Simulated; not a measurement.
Starting structure for OH on the (0001) surface of wurtzite GaN (2x2 Ga adatom at T4; a constructed slab, bottom: 3 H on 4 bottom sites), one in a cell of 36 Å², started at the site 'over Ga at depth 1.7 Å #2'.

Host crystal: wurtzite GaN, with a band gap (PBE, scalar-relativistic without spin-orbit coupling).

```xyz
46
Lattice="6.4370 0.0000 0.0000 -3.2185 5.5746 0.0000 0.0000 0.0000 33.0000" Properties=species:S:1:pos:R:3 pbc="T T T"
N      1.6122     0.9274    10.6611
N      4.8248     0.9274    10.6603
N      0.0000     3.7198    10.6603
N      3.2184     3.7164    10.5875
Ga    -0.0003     1.8583    11.2864
Ga     3.2187     1.9411    11.2487
Ga    -1.6809     4.6038    11.2487
Ga     1.6808     4.6041    11.2498
N      0.0000     1.8582    13.2295
N      3.2185     1.8582    13.2295
N     -1.6092     4.6455    13.2295
N      1.6092     4.6455    13.2295
Ga     1.6092     0.9291    13.8758
Ga     4.8277     0.9291    13.8758
Ga     0.0000     3.7164    13.8758
Ga     3.2185     3.7164    13.8758
N      1.6071     0.9303    15.8424
N      4.8298     0.9255    15.8438
N      0.0042     3.7164    15.8438
N      3.2142     3.7188    15.8457
Ga    -0.0022     1.8595    16.4980
Ga     3.2206     1.8598    16.4923
Ga    -1.6096     4.6428    16.4923
Ga     1.6095     4.6453    16.5162
N     -0.0048     1.8610    18.4567
N      3.2233     1.8605    18.4533
N     -1.6088     4.6402    18.4533
N      1.6089     4.6456    18.5089
Ga     1.6097     0.9288    19.1122
Ga     4.8272     0.9585    19.1310
Ga    -0.0257     3.7021    19.1310
Ga     3.2442     3.7015    19.1292
N      1.6096     0.9289    21.0027
N      4.8278     0.9568    21.1295
N     -0.0240     3.7025    21.1295
N      3.2430     3.7022    21.1283
Ga     0.0255     1.8435    21.8924
Ga     3.1932     1.8435    21.8923
Ga    -1.6092     4.6747    21.8923
Ga     1.6097     4.6452    21.4372
H      1.5964     0.9365     9.6352
H      4.8405     0.9363     9.6345
H      0.0001     3.7017     9.6345
Ga     1.6093     0.9291    23.5817
O      3.1932     1.8435    24.3618
H      3.7432     1.8435    25.1617
```

Computed with PBE (plane waves to 420 eV, PAW).

Model: 46-atom slab, 13.9 Å thick at the start with caps and adatoms under the adsorbate (thin: gaps and levels are the slab's own), 4x4x1 mesh, Fermi-Dirac 0.01 eV, dipole correction, 23 atoms held, the rest relaxed; no symmetry held; spin-polarised, no spin-orbit, no U, no dispersion correction. Held atoms (counted from 1): 1, 2, 3, 4, 5, 6, 7, 8, 9, 10, 11, 12, 13, 14, 15, 16, 17, 18, 19, 20, 41, 42, 43.

Problem. Which atoms move most when this structure relaxes, how far, and what energy is gained?

Solution. the energy falls by 1.65 eV; the adsorbate broke or entered a bond of the host. The run ends with a moment of 0.9 μB a cell, a value that depends on the mesh. At the end it is bonded to 2 Ga. In PBE it is, or lies within 0.03 eV of, the lowest of the starts that converged. Moves over a fifth of the largest (Å, atoms counted from 1):

```csv
atom,Δx,Δy,Δz
H46,-0.02,-0.72,-1.22
O45,-0.20,-0.16,-0.76
Ga44,-0.43,-0.26,0.07
Ga40,0.03,0.02,0.39
```

Path of the relaxation:

```tsv
step	E − E_final (eV)
1	1.647
3	1.223
5	0.849
7	0.334
8	0.152
10	0.019
12	0.002
14	0.000
```
